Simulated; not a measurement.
Substrate model: C(111) 1x1 surface, 12 top atoms, 3 bilayers, bottom bilayer H-capped and fixed, every top atom capped by H; cell 7.5 x 8.7 Å; two neighbouring H replaced by NH2; about 5 Å thick over the host's atoms, 36 atoms held. Method: PBE-D3(BJ) (plane waves to 420 eV, PAW). k mesh 2 x 1 x 1. The slab states were run without spin polarisation. Results hold for this slab, coverage and mesh. Barriers come from a climbing-image nudged elastic band between relaxed ends, or a saddle search from its top (force threshold 0.05 eV/Å), without zero-point or thermal terms. The saddle order is not shown. The ends were relaxed from one prepared geometry each.

Elementary step: the surface fragment of SiH4 exchanges a second ligand with a neighbouring N-H group, starting from the surface left by an earlier step (SiH4 exchanges a ligand with a surface N-H group and H2 forms), after H2 has left.

Start:

```
atom     x (Å)   y (Å)   z (Å)
------  ------  ------  ------
C(1)     1.252   2.169   6.743
C(2)     1.256   0.716   6.223
C(3)    -0.004   2.905   6.232
H(14)   -0.018  -0.046   7.808
H(29)   -0.024   4.382   7.814
C(34)    2.517   2.904   6.255
H(45)    2.542  -0.058   7.806
H(46)    3.819   2.171   7.820
H(77)   -1.325   2.181   7.809
N(94)    2.589   4.440   8.242
H(96)    3.088   5.273   8.532
N(97)    1.237   2.166   8.230
H(98)    1.851   1.426   8.573
H(99)    0.305   1.916   8.564
Si(a0)   1.853   3.760   9.660
H(a2)    0.372   3.845   9.927
H(a3)    2.433   2.542  10.336
H(a4)    2.372   4.854  10.586
```

End:

```csv
atom,x (Å),y (Å),z (Å)
C(1),1.253,2.165,6.765
C(2),1.259,0.717,6.227
C(3),-0.002,2.902,6.227
H(14),-0.029,-0.065,7.804
H(29),-0.023,4.370,7.811
C(34),2.518,2.901,6.255
H(45),2.525,-0.015,7.808
H(46),3.824,2.149,7.817
H(77),-1.280,2.184,7.811
N(94),2.562,4.405,8.232
H(96),3.021,5.229,8.600
N(97),1.244,2.107,8.232
H(98),3.258,-0.299,10.074
H(99),0.629,1.391,8.599
Si(a0),1.921,3.247,9.308
H(a2),0.897,3.812,10.257
H(a3),3.377,-0.840,10.582
H(a4),2.989,2.650,10.189
```

Give the geometry at the top of the path.


```
atom    x (Å)  y (Å)  z (Å)
------  -----  -----  -----
C(1)     1.26   2.17   6.75
C(2)     1.26   0.72   6.23
C(3)     0.00   2.90   6.23
H(14)   -0.01  -0.05   7.81
H(29)   -0.03   4.38   7.81
C(34)    2.52   2.90   6.25
H(45)    2.53  -0.02   7.81
H(46)    3.82   2.16   7.82
H(77)   -1.31   2.18   7.81
N(94)    2.57   4.39   8.23
H(96)    3.22   5.09   8.59
N(97)    1.26   2.13   8.23
H(98)    2.05   1.59   9.17
H(99)    0.35   1.79   8.56
Si(a0)   1.82   3.46   9.46
H(a2)    0.45   3.74  10.02
H(a3)    2.43   1.80  10.10
H(a4)    2.70   3.94  10.59
```
It lies 1.34 eV over the start.
